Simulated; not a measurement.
InP under load (space group R3m), the program with PBEsol with spin-orbit coupling, rigid bands. Condition of this run: uniaxial stress along [111] of -2 GPa (compression positive) (the target of the relaxation). Band gap 0.43 eV, N_c = 2.60e17 cm⁻³ and N_v = 1.13e19 cm⁻³ at 300 K, direction-averaged conductivity masses of 0.0519 mₑ (electrons) and 0.469 mₑ (holes). Take k_BT = 0.02585 eV.

Question: Find the intrinsic carrier density and the intrinsic Fermi level.

Answer: n_i = √(N_c N_v) exp(−E_g/2k_BT) = 1.71e18 × exp(−8.32) = 4.2e14 cm⁻³. The level lies (k_BT/2) ln(N_v/N_c) = 49 meV from mid-gap (positive towards the conduction band). Each 0.1 eV added to the gap lowers n_i by a factor of 6.9.

Question: What thermal injection velocity √(2k_BT/πm) limits a ballistic channel?

Answer: 2.36e7 cm/s for electrons and 7.86e6 cm/s for holes, a ratio of √(m_h/m_e) = 3.01, for dilute carriers.

Rigid bands with the computed gap, which PBEsol puts far below the real one, so that n_i comes out orders of magnitude too high. Under this stress the hole mass depends on direction, and so does the holes' injection velocity; masses take one relaxation time for all states.
